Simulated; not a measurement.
# Surface energies

Each row is the mean of a relaxed slab's two faces; brackets name the reservoirs of atoms in excess. Values in J/m².

Computed with an electronic-structure code (plane waves, PAW), the program's default PAW set, cutoff 420 eV, 500 eV for r2SCAN. The structures are at rest with PBE, within the held lattices; other levels are single points on them. HSE06 runs on coarser k-point meshes, mended by the PBE difference between the two meshes. Some cells are metallic or hold partly filled levels, where a hybrid on a coarse mesh is less sure. Neutral cells; Fermi-Dirac smearing of at most 0.05 eV in the solids, energies taken to zero width. The lattices are those relaxed with PBE, so at other levels the solids can be strained, which adds to the spread. Larger cells are relaxed from a start prepared with the learned potential CHGNet till forces fall under 0.03 eV/Å, which some starts already meet. A dispersion term (D3(BJ), or D4 for r2SCAN) was computed beside these levels and is taken off wherever the name lacks it. No zero-point or thermal terms. The structures are the rest points that the relaxations reached, not proven lowest. Spin-orbit coupling is left out. Values are for these cell sizes. Ge(111) with 2 F, 12 atoms on 14 Å² (F2 (gas)): The state moves with the level: a cell behind this row is free of partly filled levels with HSE06 but metallic or partly filled with PBE. For some rows a cell is symmetric and got no random move, so less symmetric positions weren't tried.

```csv
system,PBE,r2SCAN,HSE06,PBEsol,RPBE
"Si(110) with 4 F, 20 atoms on 21 Å² (F2 (gas))",-5.23,-5.52,?,-5.23,-5.13
"Si(111) with 2 OH, 14 atoms on 13 Å² (H2 (gas), O2 (gas))",-3.61,-3.73,-3.72,-3.74,-3.39
"CaF2(111), 9 atoms on 13 Å², ends F | F",0.37,0.52,0.43,0.46,0.23
"Si(111) with 2 F, 10 atoms on 13 Å² (F2 (gas))",-4.31,-4.53,-4.47,-4.30,-4.24
"TiO2(110), 18 atoms on 19 Å², ends O | O; no spin",0.68,0.94,0.83,0.84,0.49
"Si(100), unreconstructed, 24 atoms on 30 Å²",2.15,2.41,2.52,2.28,2.05
"SnO2(110), 12 atoms on 22 Å², ends O | O",0.85,1.20,1.09,1.03,0.66
"Si(111) with 2 OH, 14 atoms on 13 Å² (H2 (gas), H2O (gas))",-0.51,-0.64,-0.47,-0.48,-0.47
"Ge(111) with 2 F, 12 atoms on 14 Å² (F2 (gas))",-3.04,-3.17,?,-3.02,-3.01
"CaO(100), 14 atoms on 12 Å², ends Ca/O | Ca/O",0.64,0.81,?,0.76,0.50
```

Question: Complete the blanks.

Answer: 
- Si(110) with 4 F, 20 atoms on 21 Å² (F2 (gas)), HSE06: -5.44
- Ge(111) with 2 F, 12 atoms on 14 Å² (F2 (gas)), HSE06: -3.13
- CaO(100), 14 atoms on 12 Å², ends Ca/O | Ca/O, HSE06: 0.72

The program is a code for electronic structure.
